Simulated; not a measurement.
# 2 layers of TaSe2, started at antiparallel, shifted by (1/3,2/3) (TaSe2 trigonal-prismatic (1H); facing Se atop Se, which symmetry holds and which is mostly a maximum against sliding)

Levels used, each named beside its values: PBE+D3(BJ) (plane waves to 420 eV, PAW); PBE (plane waves to 420 eV, PAW); r2SCAN (plane waves to 500 eV, PAW). Geometries and values that name no level are of the first. Spin–orbit coupling is left out; the runs are not spin-polarised. Its k-point mesh 15×15×1, Fermi–Dirac width 0.05 eV. A dipole correction is on.

| Item | Value |
|---|---|
| gap between facing atomic planes | 3.48 Å |
| step of the vacuum level across the stack (top less bottom) | 0.00 eV |
| interaction energy of the frozen layers | -24.5 meV/Å² |
| interaction energy without the D3 term at this geometry | +3.6 meV/Å² |
| interaction energy at r2SCAN, without a dispersion term, at this geometry | +0.8 meV/Å² |
| spacing and interaction energy when relaxed at plain PBE (a flat surface, so the spacing is loose) | 4.4 Å and -0.8 meV/Å² |
| work functions of the lower and upper faces | 5.39 and 5.39 eV |

```xyz
6
Lattice="3.4374 0.0000 0.0000 -1.7187 2.9769 0.0000 0.0000 0.0000 27.8200" Properties=species:S:1:pos:R:3 pbc="T T T"
Se     1.7187     0.9923     8.8127
Ta     0.0000     1.9846    10.4983
Se     1.7187     0.9923    12.1709
Se     1.7187     0.9923    15.6491
Ta     0.0000     0.0000    17.3217
Se     1.7187     0.9923    19.0073
```
